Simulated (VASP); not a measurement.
TlBr: energy against strain

TlBr (CsCl type, Pm-3m, 29.899 Å³/atom and stress up to 0.07 GPa in the relaxed cell, cube axes along x, y and z) under a strain ε along a cube axis (axis z), the other axes held. PBEsol in VASP (plane waves, PAW), 480 eV, 8×8×8 Γ-centred mesh, Gaussian smearing 0.05 eV; ions are relaxed, or left where forces stay under 0.02 eV/Å, within the symmetry of each cell. Against the start cell, which lies near the measured one, the relaxed cell differs by -5.9 % in volume; the values below rest on it.

Here s stands for strain and y for E less E0.

| strain (%) | E less E0 (meV/atom) |
|---|---|
| -3.00 | ? |
| -1.50 | 1.23 |
| -1.00 | 0.61 |
| -0.50 | 0.20 |
| 0.00 | 0.00 |
| 0.50 | 0.00 |
| 1.00 | 0.21 |
| 1.50 | 0.61 |

Task: Using a parabola, estimate the missing y at s = -3.00 from the other rows, showing the fit.

Result: Least squares gives y = -0.001 - 0.2043·s + 0.4095·s². Residuals (row less fit): 0.003, -0.003, -0.004, 0.001, 0.001, 0.006, -0.004; standard error 0.004 (degrees of freedom: 4). Twice the quadratic coefficient over the volume, 2 × 0.4095 meV × 10⁴ × 0.1602 / 29.899 Å³, is the elastic constant C11 = 43.9 ± 0.2 GPa (± standard error of the fit, which holds the terms cut off). At the withheld row, y = -0.001 - 0.2043 × (-3.0) + 0.4095 × (-3.0)² = 4.297 meV/atom. The calculation gives 4.46 meV/atom, 0.163 meV/atom above the prediction (3.7 % of the range of y in the table). The row lies outside the fitted rows, so this is an extrapolation. The scatter of the fitted rows lies at the last printed digit.

A polynomial of degree 3 through the 12 other runs of the series gives 4.46 there, so most of the miss is curvature that the fit leaves out. The primitive cell can neither tilt nor turn polar against its symmetry, as such crystals can under strain. Spin-orbit coupling is left out, which can shift these values for the heavy elements here. Rows are the converged runs of the series near zero and its far end, less any whose ions stayed unrelaxed beside relaxed ones; series whose fitted rows scatter by over a few per cent of the range, as at a crossing or softening among them, aren't shown in this form. Most that stay on the fit to the last digits aren't either.
